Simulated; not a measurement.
Start of a relaxation of Ag-slab on WC-type WC(0001), W-ended-slab (a run towards one local minimum of the spacing) (facing atoms over hollows or bridges; layers strained to one cell):

```
CELL_PARAMETERS angstrom
      2.86725     0.00000     0.00000
     -1.43363     2.48311     0.00000
      0.00000     0.00000    35.81900
ATOMIC_POSITIONS crystal
  W  0.33333 0.66667 0.25126
  C  0.66667 0.33333 0.29091
  W  0.33333 0.66667 0.33055
  C  0.66667 0.33333 0.37019
  W  0.33333 0.66667 0.40984
  C  0.66667 0.33333 0.44948
  W  0.33333 0.66667 0.48913
  Ag 0.66667 0.33333 0.55194
  Ag 0.00000 0.00000 0.61754
  Ag 0.33333 0.66667 0.68315
  Ag 0.66667 0.33333 0.74875
```

All values below come from PBE+D3(BJ) (plane waves to 420 eV, PAW). Spin–orbit coupling is left out. Its k-point mesh 18×18×1, Fermi–Dirac width 0.05 eV. A dipole correction is on.

Held fixed: the whole cell; x and y of atoms 10, 11 are held; free forces relaxed under 0.012 eV/Å.

### Question
What does it relax into, and how much energy is released?

### Answer
The energy falls by 0.075 eV, and the end has space group P3m1, which the start had and the run cannot lower; the largest move of an atom within the cell is 0.101 Å (Ag11).

```
CELL_PARAMETERS angstrom
      2.86725     0.00000     0.00000
     -1.43363     2.48311     0.00000
      0.00000     0.00000    35.81900
ATOMIC_POSITIONS crystal
  W  0.33333 0.66667 0.25095
  C  0.66667 0.33333 0.28916
  W  0.33333 0.66667 0.32936
  C  0.66667 0.33333 0.36918
  W  0.33333 0.66667 0.40889
  C  0.66667 0.33333 0.44908
  W  0.33333 0.66667 0.48742
  Ag 0.66667 0.33333 0.55329
  Ag 0.00000 0.00000 0.61903
  Ag 0.33333 0.66667 0.68484
  Ag 0.66667 0.33333 0.75156
```
